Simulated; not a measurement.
Structure of amorphous Ge12Sb12Te30C6 (periodic cell): The frame is taken from the quench, at a set temperature of 300 K (mean kinetic temperature of the stretch 319 K), run with the CHGNet potential and a short-range wall. The volume is set by the preparation, not predicted. It is a model cell: composition and starting density were chosen by hand, and all elements were melted together. Levels lie close to the Fermi energy in this frame, and no moments were tried. The stretch lasted under a few ps.

```yaml
crystal:
  lattice:
    - [12.18410, 0.00000, 0.00000]
    - [0.00000, 12.18410, 0.00000]
    - [0.00000, 0.00000, 12.18410]
  atoms:
    - { symbol: Ge, position: [0.27853, 0.79464, 0.97479] }
    - { symbol: Ge, position: [0.86922, 0.70199, 0.42247] }
    - { symbol: Ge, position: [0.47553, 0.48428, 0.21234] }
    - { symbol: Ge, position: [0.41089, 0.03765, 0.83459] }
    - { symbol: Ge, position: [0.67952, 0.42091, 0.04644] }
    - { symbol: Ge, position: [0.08375, 0.97689, 0.38852] }
    - { symbol: Ge, position: [0.71268, 0.47829, 0.38940] }
    - { symbol: Ge, position: [0.32480, 0.89615, 0.60489] }
    - { symbol: Ge, position: [0.49955, 0.28397, 0.90999] }
    - { symbol: Ge, position: [0.62862, 0.65660, 0.20116] }
    - { symbol: Ge, position: [0.50645, 0.22483, 0.27085] }
    - { symbol: Ge, position: [0.64565, 0.70427, 0.69319] }
    - { symbol: Sb, position: [0.49873, 0.63505, 0.46262] }
    - { symbol: Sb, position: [0.84261, 0.02009, 0.55302] }
    - { symbol: Sb, position: [0.92340, 0.31455, 0.86767] }
    - { symbol: Sb, position: [0.60955, 0.09014, 0.42432] }
    - { symbol: Sb, position: [0.54083, 0.64304, 0.95914] }
    - { symbol: Sb, position: [0.11010, 0.65910, 0.75517] }
    - { symbol: Sb, position: [0.98792, 0.88479, 0.96330] }
    - { symbol: Sb, position: [0.46061, 0.16759, 0.64179] }
    - { symbol: Sb, position: [0.73467, 0.91872, 0.09656] }
    - { symbol: Sb, position: [0.26057, 0.25188, 0.31544] }
    - { symbol: Sb, position: [0.22398, 0.28350, 0.78695] }
    - { symbol: Sb, position: [0.02731, 0.34162, 0.49405] }
    - { symbol: Te, position: [0.56283, 0.86799, 0.38159] }
    - { symbol: Te, position: [0.79229, 0.73503, 0.96297] }
    - { symbol: Te, position: [0.13951, 0.26499, 0.99278] }
    - { symbol: Te, position: [0.55277, 0.03627, 0.00268] }
    - { symbol: Te, position: [0.05329, 0.09688, 0.58703] }
    - { symbol: Te, position: [0.26416, 0.37924, 0.56879] }
    - { symbol: Te, position: [0.27542, 0.62639, 0.32633] }
    - { symbol: Te, position: [0.71563, 0.26939, 0.18626] }
    - { symbol: Te, position: [0.49217, 0.33053, 0.46784] }
    - { symbol: Te, position: [0.87149, 0.92473, 0.29719] }
    - { symbol: Te, position: [0.72023, 0.91266, 0.72907] }
    - { symbol: Te, position: [0.35002, 0.09823, 0.15742] }
    - { symbol: Te, position: [0.29122, 0.52279, 0.79729] }
    - { symbol: Te, position: [0.32619, 0.40279, 0.04528] }
    - { symbol: Te, position: [0.95389, 0.47868, 0.70030] }
    - { symbol: Te, position: [0.44818, 0.76219, 0.14695] }
    - { symbol: Te, position: [0.67128, 0.25823, 0.79093] }
    - { symbol: Te, position: [0.03668, 0.20416, 0.29584] }
    - { symbol: Te, position: [0.93780, 0.78465, 0.60344] }
    - { symbol: Te, position: [0.11993, 0.64877, 0.00210] }
    - { symbol: Te, position: [0.18199, 0.69168, 0.52305] }
    - { symbol: Te, position: [0.78428, 0.23900, 0.49470] }
    - { symbol: Te, position: [0.18380, 0.95683, 0.82853] }
    - { symbol: Te, position: [0.59856, 0.49139, 0.78341] }
    - { symbol: Te, position: [0.44484, 0.77419, 0.73312] }
    - { symbol: Te, position: [0.93969, 0.48020, 0.32525] }
    - { symbol: Te, position: [0.13778, 0.89655, 0.13154] }
    - { symbol: Te, position: [0.87234, 0.50225, 0.01278] }
    - { symbol: Te, position: [0.32090, 0.96076, 0.36592] }
    - { symbol: Te, position: [0.85357, 0.09956, 0.94036] }
    - { symbol: C, position: [0.57888, 0.53215, 0.08975] }
    - { symbol: C, position: [0.66395, 0.63752, 0.54998] }
    - { symbol: C, position: [0.39853, 0.00822, 0.67813] }
    - { symbol: C, position: [0.74436, 0.59751, 0.49108] }
    - { symbol: C, position: [0.39698, 0.20211, 0.81770] }
    - { symbol: C, position: [0.57971, 0.54975, 0.32167] }
```

The numbers are results of PBE-D3(BJ), scalar-relativistic without spin-orbit coupling, PAW (unnamed code default set, large-core Te) (plane waves to 420 eV), not measurements. Sampling: one k-point at (1/4, 1/4, 1/4); Fermi-Dirac width 0.05 eV; no spin polarisation. One k-point is coarse where levels lie close to the Fermi energy, as here: forces can move by some tenths of an eV/Å on a denser mesh.

Problem. What static pressure (without the ions' kinetic part) does the frame have on this sampling and cutoff?

Solution. 5.0 kbar

Problem. List the forces that the calculation returns.

Solution. 
| atom | Fx | Fy | Fz |
|---|---|---|---|
| Ge1 | 0.09 | 0.58 | 0.10 |
| Ge2 | -0.34 | -1.13 | -0.80 |
| Ge3 | 0.02 | -0.10 | 0.03 |
| Ge4 | -1.05 | 0.23 | 0.42 |
| Ge5 | -0.32 | -0.38 | -0.48 |
| Ge6 | -0.10 | 0.46 | -0.04 |
| Ge7 | 0.14 | -1.39 | -0.50 |
| Ge8 | -0.61 | -0.03 | -1.20 |
| Ge9 | -0.38 | 0.26 | 1.16 |
| Ge10 | 0.93 | -0.34 | 0.24 |
| Ge11 | 0.71 | 0.31 | -0.57 |
| Ge12 | 0.43 | 0.11 | 0.47 |
| Sb13 | -0.02 | -0.46 | -0.61 |
| Sb14 | -0.29 | -0.41 | -0.29 |
| Sb15 | 0.07 | 0.10 | 0.24 |
| Sb16 | -0.19 | 0.47 | 0.12 |
| Sb17 | 0.10 | 0.00 | 0.00 |
| Sb18 | -0.58 | -0.35 | 0.22 |
| Sb19 | 0.07 | 0.47 | -0.70 |
| Sb20 | 0.18 | -0.12 | 0.32 |
| Sb21 | 0.37 | -0.03 | 0.08 |
| Sb22 | -0.32 | 0.33 | -0.14 |
| Sb23 | 0.96 | -0.74 | -0.54 |
| Sb24 | -0.68 | -0.37 | 0.49 |
| Te25 | -0.05 | -0.66 | -0.16 |
| Te26 | -0.87 | -0.33 | 0.04 |
| Te27 | -0.48 | 0.04 | 1.12 |
| Te28 | -0.43 | 0.25 | -0.41 |
| Te29 | 0.82 | -0.03 | 0.79 |
| Te30 | 0.31 | 0.30 | -1.06 |
| Te31 | 0.38 | -0.18 | -0.32 |
| Te32 | 0.00 | -0.37 | 0.36 |
| Te33 | 0.31 | 0.94 | 0.28 |
| Te34 | -0.12 | 0.02 | 0.05 |
| Te35 | 0.19 | 0.27 | 0.24 |
| Te36 | -0.42 | -0.24 | -0.07 |
| Te37 | 0.52 | -0.84 | -0.16 |
| Te38 | -0.44 | -0.23 | 0.75 |
| Te39 | 0.18 | 0.47 | -0.23 |
| Te40 | -0.56 | 0.45 | 0.28 |
| Te41 | 1.34 | -0.32 | -1.01 |
| Te42 | 0.04 | -0.46 | -0.43 |
| Te43 | 0.33 | 0.43 | 0.85 |
| Te44 | -0.45 | -0.43 | -0.20 |
| Te45 | -0.71 | 0.03 | -0.40 |
| Te46 | -0.04 | 0.76 | 0.10 |
| Te47 | -0.05 | -0.11 | -0.32 |
| Te48 | 0.10 | -0.50 | -0.21 |
| Te49 | -0.16 | -0.83 | 0.41 |
| Te50 | -0.12 | 0.98 | -0.36 |
| Te51 | 0.77 | 0.37 | 0.73 |
| Te52 | 0.56 | -0.30 | 0.00 |
| Te53 | 0.41 | 0.28 | 0.54 |
| Te54 | 0.01 | -0.88 | 0.49 |
| C55 | -0.03 | 0.54 | 0.25 |
| C56 | -0.04 | 0.08 | -0.19 |
| C57 | 0.70 | 1.09 | 0.13 |
| C58 | -0.08 | 1.17 | 0.35 |
| C59 | -0.88 | 0.31 | -0.78 |
| C60 | -0.24 | 0.46 | 0.49 |
(forces in eV/Å)
